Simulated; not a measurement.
An input (DFT with r2SCAN, PAW potentials and a 500 eV plane-wave cutoff, no spin-orbit coupling):

Input:
```yaml
crystal:
  lattice:
    - [-0.014082724, 2.4280558638, 2.4280558638]
    - [2.4280558638, -0.014082724, 2.4280558638]
    - [2.4139731398, 2.4139731398, 0]
  atoms:
    - { symbol: Y, position: [0.5, 0.5, 0.5] }
    - { symbol: N, position: [0, 0, 0] }
basis: { ecutwfc: 500, ecutrho_ratio: 4, xc_grid: 4, fft_grid_basis: typed }
kpoints: { mp_grid: { grid: [12, 12, 12] } }
hamiltonian:
  xc: r2scan
  dispersion: none
  pseudopotentials: { kind: paw }
scf: { occupations: { method: fermi_dirac, width: 0.05 }, convergence: { dr2_threshold: 0.0000000002 } }
output: { forces: true, stress: true }
checkpoint: { write: state.ck, write_every: 1000 }
```

Q: Which symmetry and how many k-points will the program report, and about how many plane waves at Γ?

A: Space group Immm (ITA 71) with 8 operations, k-points 280 of 1728, and 725 plane waves at Γ.

Q: And the final pressure?

A: 4.34 GPa (compression positive).

Single points use the geometry relaxed with PBEsol. The cells carry an imposed strain or load. Whether these cells are dynamically stable was not tested. The cell was made from YN in the rock salt structure (space group Fm-3m, No. 225) by this change: tensor shear ε_xy = −0.58 %.
